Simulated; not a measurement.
```cif
data_O4Zr2
_chemical_formula_sum 'Zr2 O4'
_space_group_name_H-M_alt 'P 1'
_space_group_IT_number 1
_cell_length_a 3.55742
_cell_length_b 3.55742
_cell_length_c 5.11090
_cell_angle_alpha 90.000
_cell_angle_beta 90.000
_cell_angle_gamma 90.000
loop_
_space_group_symop_operation_xyz
  'x, y, z'
loop_
_atom_site_label
_atom_site_type_symbol
_atom_site_fract_x
_atom_site_fract_y
_atom_site_fract_z
_atom_site_occupancy
Zr1 Zr 0.00000 0.00000 0.00000 1
Zr2 Zr 0.50000 0.50000 0.50000 1
O1 O 0.00000 0.50000 0.20709 1
O2 O 0.00000 0.50000 0.70709 1
O3 O 0.50000 0.00000 0.29291 1
O4 O 0.50000 0.00000 0.79291 1
```

Another polymorph of this substance is known too; which is more stable was not tested here. Unless called populations, κ holds the coherence term between modes besides the Boltzmann populations.

### Question
Estimate the lattice thermal conductivity at 400 K from the phonon Boltzmann equation with three-phonon and isotope scattering, LDA functional, plane-wave PAW (third-order constants from a 108-atom supercell out to 4.7 Å, harmonic mesh 6×6×4, k mesh 6×6×4, scattering mesh 15×15×11).

### Answer
κ in the basal plane = 5.8 W/(m K); κ along c = 4.4 W/(m K). Four-phonon, boundary and defect scattering are left out; adding them would lower the computed value.

The PAW data sets were generated under PBE and serve the other functionals too.
